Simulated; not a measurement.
A computed series for BN: thickness series

Start from BN in the zinc blende structure (space group F-43m, No. 216; a = 3.605 Å). Axes: x, y, z lie along the cube axes.

Free-standing slabs (2 atom(s) a layer) normal to [110] with 15 Å of vacuum; in-plane cell held at bulk.

Level of theory: PBEsol, PAW, cutoff 420 eV, no spin-orbit coupling, earlier PAW set.

Notes on the quantities. excess energy per area of both faces: slab less bulk energy over the cell's area: twice a surface energy; layer's space group: with vacuum.

| variant | excess energy per area of both faces | layer's space group | shortest interatomic distance | band gap |
|---|---|---|---|---|
| base | – | – | 1.561 Å | 4.29 eV |
| 1 layer | – | – | ___ | 2.96 eV |
| 2 layers | 3.25 J/m² | Pmn2_1 (No. 31) | 1.407 Å | 4.34 eV |
| 3 layers | ___ | Pmm2 (No. 25) | 1.452 Å | 0.39 eV |
| 4 layers | ___ | Pmn2_1 (No. 31) | 1.455 Å | 2.45 eV |
| 5 layers | 6.35 J/m² | Pmm2 (No. 25) | 1.453 Å | 2.14 eV |
| 6 layers | 6.29 J/m² | Pmn2_1 (No. 31) | 1.453 Å | 2.36 eV |
| 7 layers | 6.31 J/m² | Pmm2 (No. 25) | 1.453 Å | 2.22 eV |

Task: What belongs in the blanks?

Result: 
- 1 layer, shortest interatomic distance: 1.275 Å
- 3 layers, excess energy per area of both faces: 6.81 J/m²
- 4 layers, excess energy per area of both faces: 6.11 J/m²

The atoms were relaxed, and the two thinnest slabs don't stay zinc blende. One layer becomes separate straight B–N chains, whose bond length is set by the held cell (half its short edge), not by the bond's own preference. Two layers become a single buckled sheet with three neighbours to each atom, hence the low excess energy.

Slab and bulk use different k-meshes, which limits the precision of the excess energy. Whether these cells are dynamically stable was not tested.
